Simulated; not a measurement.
The reference is BeS in the zinc blende structure (space group F-43m, No. 216; a = 4.876 Å). Axes: x, y, z lie along the cube axes.

Computed with DFT with PBE, PAW potentials and a 420 eV plane-wave cutoff, no SOC.

For the base:

| Item | Result |
|---|---|
| Electron mass | 0.84 mₑ along k, 0.29 mₑ across (at X) |
| Band gap | 3.15 eV |
| Shortest interatomic distance | 2.111 Å |
| Smallest direct gap | 5.61 eV |

Modification: the cell is compressed by 2.00 % along z with no lateral relaxation; the atoms relax in the strained cell.

### Question
What does the calculation give for the electron mass, band gap, shortest interatomic distance and smallest direct gap after the change?

### Answer
The electron mass becomes 0.80 mₑ along k, 0.29 mₑ across (at X) (base: 0.84 mₑ along k, 0.29 mₑ across (at X)); the band gap drops by 0.22 eV to 2.93 eV; the shortest interatomic distance drops by 0.014 Å (2.111 Å → 2.097 Å); the smallest direct gap drops by 0.05 eV, from 5.61 eV to 5.56 eV.

Masses are band curvatures over ±0.01 Å⁻¹ around the edge. Along k means along the line from Γ to the band edge. Stability against distortions was not tested.
